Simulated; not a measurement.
# Antifluorite Na₂Te

Level of theory: PBE-D3(BJ) (PAW).

Numerical settings: plane-wave cutoff 520 eV, scalar-relativistic PAW data made under PBE.

Cell (relaxed at this level):

```yaml
crystal:
  lattice:
    - [0.00000, 3.58770, 3.58770]
    - [3.58770, 0.00000, 3.58770]
    - [3.58770, 3.58770, 0.00000]
  atoms:
    - { symbol: Na, position: [0.25000, 0.25000, 0.25000] }
    - { symbol: Na, position: [0.75000, 0.75000, 0.75000] }
    - { symbol: Te, position: [0.00000, 0.00000, 0.00000] }
```

```json
{
  "lattice_parameter_a": "7.175 Å"
}
```

Note: the volume lies 5 % below that of the published cell.

Spin–orbit coupling is not included.

Static lattice: no zero-point or thermal effects.

The program is an electronic-structure code.
